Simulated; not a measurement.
## One base run on NaCl (Fm-3m, 2 atoms in the cell) and variants with one or two settings moved

```
NaCl
1.0
    0.00000     2.82340     2.82340
    2.82340     0.00000     2.82340
    2.82340     2.82340     0.00000
Na Cl
1 1
Direct
  0.00000   0.00000   0.00000
  0.50000   0.50000   0.50000
```

Base run A: HSE06, PAW files made with PBE, self-consistent single point.

Its settings: basis.ecutwfc = 420 eV; kpoints.mp_grid.grid = 5 5 5; hamiltonian.xc = hse06; hamiltonian.pseudopotentials = {kind: paw} (the program's default PAW files); scf.occupations.method = gaussian; scf.occupations.width = 0.05 eV.

The starting cell comes from a database of computed structures (which also holds hypothetical and non-ambient phases and stackings), without a prior relaxation at this level. Its lattice was rescaled by a random factor within 2.5 % of one. The program's pressure includes its estimate of the finite-basis (Pulay) stress.

ΔF is the free energy per atom less that of run A. A dash stands where there is no value to compare (another energy zero or no entropy term, no result, no spin, no clean gap, or a mesh too coarse for one). Absolute energies have different zeros for different potentials, functionals, Hubbard and dispersion terms and are not compared across them.

These are the values that this program gave, and no reference. The shifted mesh of run D has a lower symmetry than the crystal, hence its larger number of k-points.

Runs:
- B: hamiltonian.xc: hse06 → pbe [PBE]
- C: hamiltonian.xc: hse06 → pbe0 [PBE0]
- D: kpoints.mp_grid.shift: default → 0.5 0.5 0.5
- E: scf.convergence.dr2_threshold: default (1e-07 eV) → 1e-05 eV
- F: scf.mixing.algorithm: default (the program chose MSR1) → broyden; scf.mixing.beta: default → 1
- G: scf.self_checks: default → high
- H: scf.mixing.algorithm: default (the program chose MSR1) → broyden

```tsv
run	ΔF (meV/atom)	pressure (GPa)	gap on the mesh (eV)	k-points
A	0.00	0.08	6.465	10
B	–	0.66	5.094	10
C	–	0.03	7.188	10
D	-0.06	0.08	6.825	19
E	0.00	0.08	6.465	10
F	0.00	0.09	6.465	10
G	0.00	0.08	6.465	10
H	0.00	0.08	6.465	10
```

Run C against A: The pressure hardly changes (0.08 to 0.03 GPa) and the gap on the mesh goes from 6.465 to 7.188 eV.

Run D against A: The free energy is nearly the same (within 1 meV/atom), the pressure stays at 0.08 GPa and the gap on the mesh goes from 6.465 to 6.825 eV. The gap of the crystal itself doesn't change: both band edges lie at Γ, which the mesh of run A holds and the shifted one misses.

Keys are those of the program.
